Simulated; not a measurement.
zinc-blende BP: the defect Be on the B site + 1 H

All values below come from PBE, PAW (plane waves to 420 eV). Set-up: 64-site cell; 2×2×2 shifted k-points; start: the B site; H at the bond centre; not converged in cell size; relaxed from one start, so a lower configuration may exist.

Neighbours after relaxation, in Å: of the Be atom: H 1.37, P 2.01, P 2.01, P 2.11, P 2.25; of the H atom: Be 1.37, P 1.57, P 1.87, B 2.46, B 2.46.

The name describes the start; the neighbours show where the atoms ended.

```json
[
 {"charge": "0", "moment (μB)": "not spin-polarised", "largest move off a lattice site (Å)": "0.17"}
]
```
